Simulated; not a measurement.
Effect of isotropic strain −1.00 % on HgSe

Take HgSe in the zinc blende structure (space group F-43m, No. 216; a = 6.260 Å) as the base.

Perturbation: the cell is scaled by 0.9900 in all directions, atoms relaxed at fixed cell.

All numbers come from an electronic-structure code, PBE, PAW, cutoff 420 eV, no spin-orbit coupling. Γ-centred 13×13×13 mesh, Fermi–Dirac width 0.05 eV.

- Volume per atom = 29.75 Å³ (base 30.66 Å³)
- Space group = F-43m (No. 216) (base F-43m (No. 216))
- Energy relative to the base (free energy F) = +3.8 meV/atom
- Pressure = 1.4 GPa (base 0.0 GPa)
- Band gap = zero (base zero)

Spin-orbit coupling, missing from the scalar runs, can matter with Hg. Stability against distortions was not tested. The final runs are not spin-polarised. The zero gap is that of a semimetal with inverted bands: the highest filled and lowest empty bands touch at Γ, where the symmetry of the zinc blende structure keeps them degenerate.
